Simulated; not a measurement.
## A computed series for NbAs: response to strain

The reference is NbAs (space group I4_1md, No. 109; a = 3.474 Å, c = 11.749 Å; relaxed with 0.1 eV smearing). Axes: x, y, z lie along a, b, c of the conventional cell.

Strains are applied to the cell and any free atomic positions relax.

Computed with PBE (PAW, no spin-orbit coupling).

Notes on the quantities. energy relative to the base: free energy F; pressure: mean of the normal stresses, compression positive.

```json
[
 {"change": "base", "energy relative to the base": "0 meV/atom", "pressure": "0.0 GPa", "shortest interatomic distance": "2.631 Å"},
 {"change": "isotropic strain −5.84 %", "energy relative to the base": "+0.340 eV/atom", "pressure": "43.8 GPa", "shortest interatomic distance": "2.481 Å"},
 {"change": "isotropic strain +4.36 %", "energy relative to the base": "+133 meV/atom", "pressure": "-15.6 GPa", "shortest interatomic distance": "2.740 Å"},
 {"change": "uniaxial strain ε_yy = +0.56 %", "energy relative to the base": "+0.5 meV/atom", "pressure": "-0.9 GPa", "shortest interatomic distance": "2.634 Å"},
 {"change": "tensor shear ε_xz = +1.77 %", "energy relative to the base": "+6.2 meV/atom", "pressure": "0.1 GPa", "shortest interatomic distance": "2.606 Å"}
]
```

Stability against distortions was not tested. The final runs are not spin-polarised.
